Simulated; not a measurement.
Given:

```yaml
crystal:
  lattice:
    - [3.26427, 0.00000, 0.00000]
    - [-1.63214, 2.82694, 0.00000]
    - [0.00000, 0.00000, 5.35448]
  atoms:
    - { symbol: In, position: [0.33333, 0.66667, 0.25000] }
    - { symbol: In, position: [0.66667, 0.33333, 0.75000] }
```

Level of theory: LDA, DFPT electron-phonon coupling, linearised Boltzmann equation (plane waves, PAW, scalar-relativistic). Condition of this run: functional LDA. Cell: relaxed with this functional, without spin-orbit coupling.

Problem. Predict the intrinsic resistivity at 300 K.

Solution. 12.3 (x), 12.3 (y), 10.1 (z) μΩ·cm.

Problem. And the electrons' mean free path at that temperature?

Solution. 6.3 (x), 6.3 (y), 6.8 (z) nm, weighted by the current that each state carries. Wires not much wider than this gain resistivity from their walls.

A metal at this level (no band gap). Only scattering by harmonic phonons is included (no impurities, grain boundaries, electron-electron scattering or thermal expansion). Spin-orbit coupling is left out. The squared frequency of the phonon mode least converged on the k mesh is uncertain by about 37 %. Halving the electron mesh (28x28x16) moves the resistivity by up to 9 % at 300 K, the mean free path by up to 3 %. Smearing 0.20 eV; phonons on a 5x5x3 q mesh, which this run doesn't test.

In (P6_3/mmc) is not the form stable at room temperature and pressure; it is a metastable, high-pressure, high- or low-temperature or hypothetical form.
